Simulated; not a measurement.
Consider AgI in the rock salt structure (space group Fm-3m, No. 225; a = 6.031 Å; a model cell, its experimental status unchecked).

Perturbation: cell and atoms relaxed at a pressure of 1.5 GPa.

Levels (PAW): PBE-D3(BJ) (420 eV, spin-orbit coupling left out); HSE06 (420 eV, no spin-orbit coupling); PBE+SOC (420 eV, noncollinear with spin-orbit coupling).

One geometry, relaxed with PBE-D3(BJ), under each level:

```json
[
 {"level": "PBE-D3(BJ)", "band gap": "0.46 eV", "lowest conduction level above the VBM at special points": "X 0.46 eV; Γ 1.10 eV; K 1.99 eV", "electron mass": "0.45 mₑ along k, 0.21 mₑ across (at X)", "hole mass": "–"},
 {"level": "HSE06", "band gap": "1.58 eV", "lowest conduction level above the VBM at special points": "X 1.58 eV; Γ 2.29 eV; K 3.11 eV", "electron mass": "–", "hole mass": "–"},
 {"level": "PBE+SOC", "band gap": "?", "lowest conduction level above the VBM at special points": "?", "electron mass": "0.45 mₑ along k, 0.21 mₑ across (at X)", "hole mass": "?"}
]
```

Q: Give the withheld PBE+SOC results.

A: 
- PBE+SOC, band gap: 0.22 eV
- PBE+SOC, lowest conduction level above the VBM at special points: X 0.22 eV; Γ 0.86 eV; K 1.75 eV; U 1.75 eV
- PBE+SOC, hole mass: 0.91 mₑ along k, 0.25 mₑ across (at L)

Single points use the geometry relaxed with PBE-D3(BJ). HSE06 was sampled on its mesh, a few special points and the semilocal edge points, so its gap is an upper bound. The spin-orbit shifts are approximate. Spin-orbit coupling, missing from the scalar runs, can matter with I. Load acts through the strain it causes; cell and atoms are relaxed under it. Masses are band curvatures over ±0.01 Å⁻¹ around the edge. Along k means along the line from Γ to the band edge. Whether these cells are dynamically stable was not tested. The base started in Pnma and relaxed to Fm-3m at this level. This is not the structure that AgI has at room temperature and ambient pressure. A zero or small gap of AgI under pressure 1.5 GPa can be the functional's error rather than a property of the material.
